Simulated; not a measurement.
Starting geometry of a relaxation of a model of amorphous La24O36, as a machine-learned potential (CHGNet) left it. It is a model cell: composition and starting density were chosen by hand, and all elements were melted together.

```
CELL_PARAMETERS angstrom
     10.40634     0.00000     0.00000
      0.00000    10.40634     0.00000
      0.00000     0.00000    10.40634
ATOMIC_POSITIONS crystal
  La 0.58732 0.24387 0.12270
  La 0.14064 0.31639 0.88672
  La 0.46748 0.02715 0.55708
  La 0.76890 0.63756 0.24051
  La 0.22995 0.11399 0.24280
  La 0.96092 0.32977 0.23943
  La 0.51672 0.87435 0.19302
  La 0.79788 0.50273 0.93409
  La 0.47392 0.36719 0.74775
  La 0.91330 0.01209 0.09697
  La 0.63578 0.79513 0.82200
  La 0.45543 0.56246 0.06260
  La 0.78708 0.99407 0.42491
  La 0.31231 0.46038 0.38087
  La 0.30221 0.99813 0.90649
  La 0.68094 0.33694 0.45269
  La 0.54742 0.67650 0.50857
  La 0.93299 0.53862 0.60665
  La 0.08474 0.20598 0.56347
  La 0.20084 0.80495 0.41242
  La 0.26142 0.63991 0.73563
  La 0.98656 0.88706 0.74036
  La 0.80007 0.16690 0.79145
  La 0.14372 0.69965 0.07104
  O  0.42663 0.38151 0.20337
  O  0.42083 0.88332 0.39031
  O  0.16002 0.29892 0.35991
  O  0.90590 0.06019 0.60380
  O  0.91128 0.34360 0.48354
  O  0.62174 0.21676 0.66400
  O  0.73451 0.39370 0.23331
  O  0.65983 0.66947 0.01813
  O  0.64217 0.87723 0.57437
  O  0.49694 0.43744 0.52079
  O  0.82459 0.65997 0.77113
  O  0.06461 0.73033 0.58950
  O  0.44193 0.92917 0.76011
  O  0.76006 0.58114 0.46601
  O  0.21834 0.63186 0.26466
  O  0.15826 0.81173 0.86101
  O  0.81170 0.94648 0.87130
  O  0.25105 0.52835 0.94447
  O  0.91535 0.36797 0.79252
  O  0.09553 0.21228 0.08968
  O  0.22261 0.04625 0.47455
  O  0.92175 0.11842 0.29128
  O  0.79204 0.18911 0.02215
  O  0.12054 0.91613 0.17735
  O  0.32228 0.65696 0.51913
  O  0.17777 0.42084 0.66905
  O  0.76327 0.87628 0.22570
  O  0.48844 0.61856 0.75448
  O  0.94177 0.55642 0.10115
  O  0.61559 0.12753 0.37884
  O  0.37812 0.78053 0.04845
  O  0.41545 0.07010 0.11353
  O  0.58783 0.39346 0.94596
  O  0.08533 0.09963 0.80073
  O  0.54862 0.65726 0.27562
  O  0.33868 0.22026 0.84390
```

All values below come from PBE, scalar-relativistic without spin-orbit coupling (plane waves to 420 eV, PAW). Sampling: the zone centre alone; Fermi-Dirac width 0.02 eV; no spin polarisation. The cell may change its volume and shape.

Bonds are counted up to La-La 3.96 Å, La-O 3.08 Å, O-O 1.58 Å. Two cations that share two anions don't count as bonded, nor two that share one unless they lie closer than La-La 3.85 Å.

### Question
What does the relaxation do?

### Answer
The energy falls by 30 meV/atom in 13 steps, and the largest force component goes from 0.33 to 0.012 eV/Å. Self-consistency was reached. The volume changes by -4.7 %, to 1073.9 Å³ (the energy change holds a step of up to some meV/atom where a fresh plane-wave basis is taken at the new cell). Stress components of up to 0.0 GPa stay. Mean coordination at one set of cut-offs (metal atoms count anions alone where O, N, F or Cl are present): La 5.79 to 6.04, O 3.86 to 4.03.

### Question
How do the atoms move (Å, apart from the cell's own change and a common shift)?

### Answer

```
atom     dx     dy     dz
----  -----  -----  -----
O60   -0.44  -0.21  -0.75
O58   -0.42  -0.08   0.70
La5    0.44   0.38   0.02
O39   -0.43  -0.01   0.23
La10   0.35   0.18  -0.16
O37   -0.33  -0.24  -0.06
O25   -0.07  -0.38   0.11
La22  -0.31  -0.24   0.06
La11  -0.28   0.05   0.16
La1    0.25  -0.18   0.09
O56    0.15  -0.03  -0.28
O59   -0.23  -0.21   0.00
O55    0.12  -0.15  -0.24
O41   -0.23  -0.03   0.17
O47    0.14   0.24  -0.09
La14   0.10   0.27   0.05
O33    0.04   0.08   0.27
La12   0.01  -0.27  -0.01
O50   -0.05   0.26  -0.04
O44    0.18   0.16   0.12
La21   0.07   0.25   0.01
O48    0.19  -0.05  -0.16
La19   0.22   0.01   0.04
O51   -0.13  -0.07   0.15
O57   -0.16  -0.13   0.02
La17   0.17   0.04   0.11
O45    0.18   0.11   0.02
O40   -0.19  -0.05   0.05
La15  -0.20  -0.03   0.02
La20  -0.02   0.18  -0.07
O32    0.02  -0.19   0.04
O49    0.10   0.17   0.01
La6    0.14   0.13   0.05
La18   0.19  -0.03  -0.03
O27    0.13   0.09   0.10
O26    0.05   0.13  -0.10
O36    0.02   0.17  -0.01
O28    0.16  -0.03   0.04
La2   -0.12   0.05  -0.04
La8   -0.05  -0.12  -0.04
La9   -0.11  -0.05  -0.05
La7   -0.04  -0.11  -0.05
O52    0.09  -0.07  -0.03
O42   -0.04  -0.10   0.00
O30   -0.10  -0.02   0.02
La23   0.05  -0.09  -0.03
O43    0.03   0.04  -0.09
O29    0.09   0.01  -0.05
O53    0.03  -0.03  -0.09
O34    0.03   0.03   0.09
La24   0.01  -0.09   0.00
O38    0.04   0.03  -0.07
O54    0.03   0.07  -0.04
La4    0.00   0.00  -0.09
O46    0.01   0.02  -0.08
O35    0.05  -0.03  -0.06
La16   0.03   0.07   0.02
La3   -0.01   0.04   0.06
La13   0.04   0.04  -0.03
O31    0.03   0.03   0.00
```
